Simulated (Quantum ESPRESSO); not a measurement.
Input and output of a self-consistent single point for CaMg₃ (P-6m2, 4 atoms in the cell) (Quantum ESPRESSO)

Method of the run: PBEsol, SSSP 1.1.2 efficiency (PBE) pseudopotentials (plane waves; Quantum ESPRESSO).

This input was run:

```fortran
&CONTROL
    calculation = 'scf',
    prefix = 'run',
    outdir = './tmp',
    pseudo_dir = './',
    tprnfor = .true.,
    tstress = .true.,
/
&SYSTEM
    ibrav = 4,
    A = 3.409069871,
    C = 10.880680000,
    nat = 4,
    ntyp = 2,
    ecutwfc = 40,
    ecutrho = 320,
    occupations = 'smearing',
    smearing = 'gaussian',
    degauss = 0.0073499,
    input_dft = 'pbesol',
/
&ELECTRONS
    conv_thr = 1.0e-11,
    mixing_beta = 0.7,
/
ATOMIC_SPECIES
Ca    40.0780  Ca_pbe_v1.uspp.F.UPF
Mg    24.3050  Mg.pbe-n-kjpaw_psl.0.3.0.UPF
ATOMIC_POSITIONS {angstrom}
Ca    0.000000000    0.000000000    5.440340000
Mg    0.000000000    0.000000000    0.000000000
Mg    1.704534935    0.984113704    8.318823894
Mg    1.704534935    0.984113704    2.561856106
K_POINTS {automatic}
9 9 3  0 0 0
```

The program printed (abridged):

```
     file Mg.pbe-n-kjpaw_psl.0.3.0.UPF: wavefunction(s)  3S renormalized
     G-vector sticks info
     --------------------
     sticks:   dense  smooth     PW     G-vecs:    dense   smooth      PW
     Sum         925     451    139                71517    25157    4215

     bravais-lattice index     =            4
     lattice parameter (alat)  =       6.4422  a.u.
     unit-cell volume          =     739.0181 (a.u.)^3
     number of atoms/cell      =            4
     number of atomic types    =            2
     number of electrons       =        16.00
     number of Kohn-Sham states=           12
     kinetic-energy cutoff     =      40.0000  Ry
     charge density cutoff     =     320.0000  Ry
     scf convergence threshold =      1.0E-11
     mixing beta               =       0.7000
     number of iterations used =            8  plain     mixing
     Exchange-correlation= PBESOL
                           (   1   4  10   8   0   0   0)

     crystal axes: (cart. coord. in units of alat)
               a(1) = (   1.000000   0.000000   0.000000 )
               a(2) = (  -0.500000   0.866025   0.000000 )
               a(3) = (   0.000000   0.000000   3.191686 )

     reciprocal axes: (cart. coord. in units 2 pi/alat)
               b(1) = (  1.000000  0.577350 -0.000000 )
               b(2) = (  0.000000  1.154701  0.000000 )
               b(3) = (  0.000000 -0.000000  0.313314 )

     ./Ca_pbe_v1.uspp.F.UPF
     Pseudo is Ultrasoft + core correction, Zval = 10.0
     Using radial grid of  845 points,  6 beta functions with:
     Q(r) pseudized with  8 coefficients,  rinner =    1.500   1.500   1.500
                                                       1.500   1.500

     ./Mg.pbe-n-kjpaw_psl.0.3.0.UPF
     Pseudo is Projector augmented-wave + core cor, Zval =  2.0
     Shape of augmentation charge: PSQ
     Using radial grid of 1129 points,  4 beta functions with:
     Q(r) pseudized with 0 coefficients

     atomic species   valence    mass     pseudopotential
     Ca               10.00    40.07800     Ca( 1.00)
     Mg                2.00    24.30500     Mg( 1.00)

     12 Sym. Ops. (no inversion) found

   Cartesian axes

     site n.     atom                  positions (alat units)
         1        Ca     tau(   1) = (   0.0000000   0.0000000   1.5958429  )
         2        Mg     tau(   2) = (   0.0000000   0.0000000   0.0000000  )
         3        Mg     tau(   3) = (   0.5000000   0.2886751   2.4402034  )
         4        Mg     tau(   4) = (   0.5000000   0.2886751   0.7514824  )

     number of k points=    24  Gaussian smearing, width (Ry)=  0.0073
                       cart. coord. in units 2pi/alat
        k(    1) = (   0.0000000   0.0000000   0.0000000), wk =   0.0082305
        k(    2) = (   0.0000000   0.0000000   0.1044380), wk =   0.0164609
        k(    3) = (   0.0000000   0.1283001   0.0000000), wk =   0.0493827
   [... 21 lines left out ...]

     Dense  grid:    71517 G-vectors     FFT dimensions: (  40,  40, 120)

     Smooth grid:    25157 G-vectors     FFT dimensions: (  25,  25,  90)

     Initial potential from superposition of free atoms

     starting charge      15.9918, renormalised to      16.0000

     Self-consistent Calculation

     iteration #  1     ecut=    40.00 Ry     beta= 0.70
     Davidson diagonalization with overlap
     ethr =  1.00E-02,  avg # of iterations =  2.2

     total energy              =    -172.49418865 Ry
     estimated scf accuracy    <       0.64569791 Ry

     iteration #  2     ecut=    40.00 Ry     beta= 0.70
     Davidson diagonalization with overlap
     ethr =  4.04E-03,  avg # of iterations =  6.8

     total energy              =    -172.31181394 Ry
     estimated scf accuracy    <      12.04888559 Ry

     iteration #  3     ecut=    40.00 Ry     beta= 0.70
     Davidson diagonalization with overlap
     ethr =  4.04E-03,  avg # of iterations =  4.4

     total energy              =    -172.97798035 Ry
     estimated scf accuracy    <       0.78877404 Ry

   [... 12 blocks of this kind left out ...]

     iteration # 16     ecut=    40.00 Ry     beta= 0.70
     Davidson diagonalization with overlap
     ethr =  5.44E-13,  avg # of iterations =  1.5

     total energy              =    -173.01336427 Ry
     estimated scf accuracy    <          1.1E-11 Ry

     iteration # 17     ecut=    40.00 Ry     beta= 0.70
     Davidson diagonalization with overlap
     ethr =  1.00E-13,  avg # of iterations =  4.7

     End of self-consistent calculation

          k = 0.0000 0.0000 0.0000 (  3173 PWs)   bands (ev):

   -37.1807 -18.1970 -18.0529 -18.0529  -2.0432  -0.7643  -0.0769   3.0549
     3.1701   6.6366   6.9711   6.9711

          k = 0.0000 0.0000 0.1044 (  3204 PWs)   bands (ev):

   -37.1807 -18.1970 -18.0529 -18.0529  -1.9718  -1.1290   0.6142   1.7927
     4.3131   6.3749   6.9711   6.9711

   [... 22 blocks of this kind left out ...]

     the Fermi energy is     4.0404 ev

!    total energy              =    -173.01336427 Ry
     estimated scf accuracy    <          5.2E-14 Ry
     smearing contrib. (-TS)   =      -0.00139868 Ry
     internal energy E=F+TS    =    -173.01196559 Ry

     The total energy is F=E-TS. E is the sum of the following terms:
     one-electron contribution =     -76.76105484 Ry
     hartree contribution      =      40.84699751 Ry
     xc contribution           =     -16.37484278 Ry
     ewald contribution        =     -29.40895705 Ry
     one-center paw contrib.   =     -91.31410843 Ry

     convergence has been achieved in  17 iterations

     Forces acting on atoms (cartesian axes, Ry/au):

     atom    1 type  1   force =     0.00000000    0.00000000    0.00000000
     atom    2 type  2   force =     0.00000000    0.00000000    0.00000000
     atom    3 type  2   force =    -0.00000000   -0.00000000    0.00004585
     atom    4 type  2   force =     0.00000000    0.00000000   -0.00004585

     Total force =     0.000065     Total SCF correction =     0.000000

          total   stress  (Ry/bohr**3)                   (kbar)     P=       -5.45
  -0.00000975   0.00000000  -0.00000000           -1.43        0.00       -0.00
   0.00000000  -0.00000975   0.00000000            0.00       -1.43        0.00
  -0.00000000   0.00000000  -0.00009167           -0.00        0.00      -13.49

   JOB DONE.
```

The run converged in 17 iterations.

The starting cell comes from a database of computed structures (which also holds hypothetical and non-ambient phases and stackings), without a prior relaxation at this level.

Cost on one core of a shared machine: roughly 30 s.
